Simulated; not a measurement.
The starting structures come from a database of crystals and need not be the phases stable at ambient conditions.

**Curie temperature of CoPt3 (Pm-3m, Cu3Au type, 4 atoms a cell, 14.5 Å³ an atom, -8 GPa at this level) from its couplings**

Level of theory: PBEsol (plane waves, PAW).

The ferromagnetic order is imposed; it is stable against small rotations but was not shown to be the lowest.

Couplings at constrained moments on a 10×10×10 mesh. Fermi-Dirac width 0.1 eV. Tables hold the largest couplings alone. The code flags the spin-wave stiffness as unsettled on this mesh, so distant couplings and the temperatures carry a mesh error.

The couplings belong to E = −Σ(i≠j) J_ij e_i·e_j (unit vectors, each pair twice).

| site | partner | distance (Å) | neighbours | J (meV) |
|---|---|---|---|---|
| Co1 | Co1 | 3.87 | 6 | -0.43 |
| Co1 | Co1 | 5.48 | 12 | -0.48 |
| Co1 | Co1 | 6.71 | 8 | 1.09 |
| Co1 | Co1 | 7.75 | 6 | 0.44 |
| Co1 | Co1 | 8.66 | 24 | 0.29 |

The sum over all neighbours within the mesh's period is J₀ = 22.8 meV.

Q: Give the mean-field Curie temperature for classical moments, and say how the Tyablikov value compares.

A: k_B T = (2/3) J₀, T = 2 × 22.8 meV / (3 × 0.08617 meV/K) = 176 K. Tyablikov's decoupling gives 160 K, 91 % of it.
